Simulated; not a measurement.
# Pressure series in TiSi

Start from TiSi (space group Pnma, No. 62; a cell from a computed database, its experimental status unchecked).

```xyz
8
Lattice="6.5348 0.0000 0.0000 0.0000 3.6472 0.0000 0.0000 0.0000 5.0091" Properties=species:S:1:pos:R:3 pbc="T T T"
Ti     4.4178     0.9118     1.8601
Ti     2.1170     2.7354     3.1490
Ti     5.3844     2.7354     4.3647
Ti     1.1504     0.9118     0.6445
Si     3.5567     0.9118     4.2784
Si     2.9781     2.7354     0.7307
Si     6.2456     2.7354     1.7739
Si     0.2893     0.9118     3.2353
```

Cell and atoms are relaxed at each pressure.

Levels (PAW, earlier PAW set): PBE (420 eV, scalar-relativistic without spin-orbit coupling); r2SCAN (500 eV, no spin-orbit coupling).

The base cell above is that of PBE; each level relaxes its own structures.

```csv
case,"volume per atom, PBE","volume per atom, r2SCAN"
pressure −2 GPa,15.14 Å³,14.95 Å³
pressure −1 GPa,15.03 Å³,14.85 Å³
pressure 0.3 GPa,14.89 Å³,14.72 Å³
pressure 0.7 GPa,14.85 Å³,14.68 Å³
pressure 1.5 GPa,14.77 Å³,14.61 Å³
pressure 3 GPa,14.63 Å³,14.47 Å³
pressure 5 GPa,14.45 Å³,14.31 Å³
pressure 7.5 GPa,14.24 Å³,14.11 Å³
pressure 10 GPa,14.04 Å³,13.92 Å³
```

PBE lies above r2SCAN in every row, by 0.12 Å³ to 0.19 Å³. They put the cases in the same order.

Load acts through the strain it causes; cell and atoms are relaxed under it. Whether these cells are dynamically stable was not tested. No other phases were tried under pressure. All final runs are without spin polarisation.
